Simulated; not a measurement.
A self-consistent single point of CaCl₂ (P4_2/mnm, 6 atoms in the cell) with the unnamed code.

Method of the run: PBE0, default PAW files made with PBE (plane waves; the unnamed code).

```
CELL_PARAMETERS angstrom
      6.49812     0.00000     0.00000
      0.00000     6.49812     0.00000
      0.00000     0.00000     4.24500
ATOMIC_POSITIONS crystal
  Ca 0.50000 0.50000 0.50000
  Ca 0.00000 0.00000 0.00000
  Cl 0.69680 0.69680 0.00000
  Cl 0.30320 0.30320 0.00000
  Cl 0.80320 0.19680 0.50000
  Cl 0.19680 0.80320 0.50000
```

Reference input (self-consistent single point, DFT, PBE0, plane waves, default PAW files made with PBE): basis.ecutwfc = 420 eV; kpoints.mp_grid.grid = 3 3 4; hamiltonian.xc = pbe0; hamiltonian.pseudopotentials = {kind: paw} (the program's default PAW files); scf.occupations.method = fixed. This run's input differs from it in these lines:

Unnamed-code input:
```diff
@@ -13,3 +13,3 @@
 basis:
-  ecutwfc: 420.0 eV
+  ecutwfc: 250.0 eV
 kpoints:
```

The program printed (abridged):

```
   [... inner SCF lines left out ...]
SCF 1 stopped early in 2 iterations: F = -7965.591785 eV  dr2 = 2.08e-3
Functional: x = 0.75 pbe(κ = 0.804, μ = 0.2195149727645171) + 0.25 exact, c = pbe(β = 0.06672455060314922)
Exchange kernel: α = 0.2500, full range, Wigner–Seitz truncation, v(0) = 11854.5413 eV·Å³, q-mesh 3×3×4, nearest image of the exchange supercell L = 16.98 Å, …
SCF 2 stopped early in 6 iterations: F = -7971.736594 eV  dr2 = 1.02e-6
hybrid outer 1: dexx = +1.976e-2 eV, tail = 6.98e-5 eV
Exchange kernel: α = 0.2500, full range, Wigner–Seitz truncation, v(0) = 11854.5413 eV·Å³, q-mesh 3×3×4, nearest image of the exchange supercell L = 16.98 Å, …
SCF 3 converged in 6 iterations: F = -7971.737020 eV  dr2 = 6.69e-10
hybrid outer 2: dexx = +4.795e-6 eV, tail = 7.06e-8 eV, Δε = 2.92e-3 eV (about 8.86e-5 eV left of the loop's levels), ΔF = 1.57e-3 eV/Å (tail 6.35e-4)
the search or the solves at the SCF's close seem to have found levels that the self-consistency loop had missed (the run counts 2) …
hybrid SCF converged: 2 outer / 12 inner (+2 warm-up), last move |dexx| = 4.80e-6 eV, tail = 7.06e-8 eV
Stability not checked (fock_operator)
Free energy (F): -7971.737021 eV
Frozen-core exchange: fock
Internal energy: -7971.737021 eV  (E = F + TS)
E sigma→0 (E₀):  -7971.737021 eV
Fermi energy:    -0.065641 eV
--- Forces (eV/Å), atoms counted from 1 ---
   [... lines left out ...]
  atom   6  Cl    -0.05287278     0.05287278     0.00000000
--- Stress (GPa, compression-positive) ---
       -1.151944       0.000000       0.000000
        0.000000      -1.151944       0.000000
        0.000000       0.000000      -1.469889
  P = ⅓ Tr σ = -1.2579 GPa (-12.579 kbar)
  The stress holds the Pulay correction. Without it, at fixed plane waves, as pw.x and ABINIT print it: P = -4.5435 GPa
```

The run converged, with 14 iterations in all over 3 SCF loops. Against the reference run the free energy goes up by 90.3 meV/atom, the pressure hardly changes (-1.19 to -1.26 GPa), the largest force moves little (0.071 to 0.075 eV/Å) and the gap on the mesh hardly changes (7.456 to 7.447 eV).

The starting cell comes from a database of computed structures (which also holds hypothetical and non-ambient phases and stackings), without a prior relaxation at this level. Its lattice was rescaled by a random factor within 2.5 % of one. The unnamed code's pressure includes its estimate of the finite-basis (Pulay) stress. Without the estimate this run gives -4.54 GPa. The cutoff lies below the one recommended for these files.

Cost on one core of a shared machine: roughly 40 s.
